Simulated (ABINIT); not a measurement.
```
CELL_PARAMETERS angstrom
      0.00000     2.83754     2.83754
      2.83754     0.00000     2.83754
      2.83754     2.83754     0.00000
ATOMIC_POSITIONS crystal
  Cd 0.00498 0.00498 0.00498
  S  0.25000 0.25000 0.25000
```

Computed with PBE, PAW (JTH v2.0 PBE PAW) (plane waves; ABINIT).

The set-up and first iterations of an ABINIT log for CdS (R3m, 2 atoms in the cell):

```
 Symmetries : space group R3 m (#160); Bravais hR (rhombohedral)

 -outvars: echo values of preprocessed input variables --------
            acell      1.0000000000E+00  1.0000000000E+00  1.0000000000E+00 Bohr
             ecut      1.20000000E+01 Hartree
           enunit           1
              ixc     -101130
         kptrlatt        3    0    0      0    3    0      0    0    3
          kptrlen      2.27497833E+01
            natom           2
            nband          14
            ngfft          24      24      24
          ngfftdg          36      36      36
             nkpt           6
            nstep          60
             nsym           6
           ntypat           2
           occopt           3
        pawecutdg      2.40000000E+01 Hartree
         pawxcdev           0
            rprim     -0.0000000000E+00  5.3621753574E+00  5.3621753574E+00
                       5.3621753574E+00  0.0000000000E+00  5.3621753574E+00
   [... lines left out ...]
          spgroup         160
           toldfe      1.00000000E-09 Hartree
           tsmear      7.34986508E-04 Hartree
            typat      1  2
           useylm           1
             xred      4.9850000000E-03  4.9850000000E-03  4.9850000000E-03
                       2.5000000000E-01  2.5000000000E-01  2.5000000000E-01
            znucl       48.00000   16.00000

== DATASET  1 ==================================================================

 Real(R)+Recip(G) space primitive vectors, cartesian coordinates (Bohr,Bohr^-1):
 R(1)=  0.0000000  5.3621754  5.3621754  G(1)= -0.0932457  0.0932457  0.0932457
 R(2)=  5.3621754  0.0000000  5.3621754  G(2)=  0.0932457 -0.0932457  0.0932457
 R(3)=  5.3621754  5.3621754  0.0000000  G(3)=  0.0932457  0.0932457 -0.0932457
 Unit cell volume ucvol=  3.0835645E+02 bohr^3
 Angles (23,13,12)=  6.00000000E+01  6.00000000E+01  6.00000000E+01 degrees

 Coarse grid specifications (used for wave-functions):

 getcut: wavevector=  0.0000  0.0000  0.0000  ngfft=  24  24  24
         ecut(hartree)=     12.000   => boxcut(ratio)=   2.02955

 Fine grid specifications (used for densities):

 getcut: wavevector=  0.0000  0.0000  0.0000  ngfft=  36  36  36
         ecut(hartree)=     24.000   => boxcut(ratio)=   2.15266

   5.23237762E+02                                ecore*ucvol(ha*bohr**3)

_setup2: Arith. and geom. avg. npw (full set) are     612.185     612.146
--- !BeginCycle
solver: {iscf: 17, nstep: 60, nline: 4, wfoptalg: 10, }
tolerances: {toldfe: 1.00E-09, }
...

     iter   Etot(hartree)      deltaE(h)  residm     nres2
 ETOT  1  -57.855745987108    -5.786E+01 9.421E-02 2.750E+00
 ETOT  2  -57.904615756951    -4.887E-02 7.464E-02 5.281E-01
 ETOT  3  -57.926532237629    -2.192E-02 8.799E-02 2.677E+03
 ETOT  4  -57.903772346922     2.276E-02 5.724E-03 1.477E-01
 ETOT  5  -57.903584464582     1.879E-04 1.077E-03 8.528E-02
```

Task: How does the run end?

Result: The run ended unconverged after 60 iterations. It gives no final result for the task that was set. The log goes on:

```
   [... 51 lines left out ...]
 ETOT 57  -57.903332630151     1.440E-08 6.137E-08 1.131E-04
 ETOT 58  -57.903332629738     4.134E-10 6.563E-08 1.149E-04
 ETOT 59  -57.903332623150     6.588E-09 5.247E-08 5.431E-06
 ETOT 60  -57.903335131495    -2.508E-06 5.364E-08 2.248E-02

 Cartesian components of stress tensor (hartree/bohr^3)
  sigma(1 1)= -2.43977528E-04  sigma(3 2)= -3.75099657E-05
  sigma(2 2)= -2.43977528E-04  sigma(3 1)= -3.75099657E-05
  sigma(3 3)= -2.43977528E-04  sigma(2 1)= -3.75099657E-05
 scprqt:  WARNING -
  nstep=   60 was not enough SCF cycles to converge;
  maximum energy difference=  2.508E-06 exceeds toldfe=  1.000E-09

 ----iterations are completed or convergence reached----

 reduced coordinates (array xred) for    2 atoms
       0.004985000000      0.004985000000      0.004985000000
       0.250000000000      0.250000000000      0.250000000000
 cartesian forces (eV/Angstrom) at end:
    1     -0.21175575785305    -0.21175575785305    -0.21175575785305
    2      0.21175575785305     0.21175575785305     0.21175575785305
 frms,max,avg= 2.1175576E-01 2.1175576E-01  -6.920E-04 -6.920E-04 -6.920E-04 e/A
 length scales=  1.000000000000  1.000000000000  1.000000000000 bohr
              =  0.529177208590  0.529177208590  0.529177208590 angstroms
 Fermi (or HOMO) energy (eV) =   4.69255   Average Vxc (eV)=  -9.29829
 Eigenvalues (   eV  ) for nkpt=   6  k points:
 prteigrs : prtvol=0 or 1, do not print more k-points.

--- !EnergyTerms
   [... lines left out ...]
local_psp           : -4.31258080029536E+01
internal            : -5.79697609968698E+01
'-kT*entropy'       : -3.04638141628418E-05
total_energy        : -5.79697914606840E+01
total_energy_eV     : -1.57743824772082E+03
...

-Cartesian components of stress tensor (GPa)         [Pressure=  7.1781E+00 GPa]
- sigma(1 1)= -7.17806548E+00  sigma(3 2)= -1.10358111E+00
- sigma(2 2)= -7.17806548E+00  sigma(3 1)= -1.10358111E+00
- sigma(3 3)= -7.17806548E+00  sigma(2 1)= -1.10358111E+00

 Calculation completed.
```

The starting cell has typed, rounded lattice constants, without a prior relaxation at this level. Its lattice was rescaled by up to half a per cent. One atom was moved a little off its site on purpose. For this run, on top of that: lattice scaled by 0.98.

The run was DFT, PBE, plane waves, PAW (JTH v2.0 PBE PAW). Main settings of its input:

- pseudos: [Cd.GGA_PBE-JTH.xml, S.GGA_PBE-JTH.xml]
- ecut: 12 Ha
- pawecutdg: 24 Ha
- pawxcdev: 0
- occopt: 3
- tsmear: 0.02 eV
- ngkpt: 3 3 3
- nshiftk: 1
- shiftk: 0 0 0
- potentials: JTH v2.0 PBE PAW
- nband: 14
- kptopt: 1
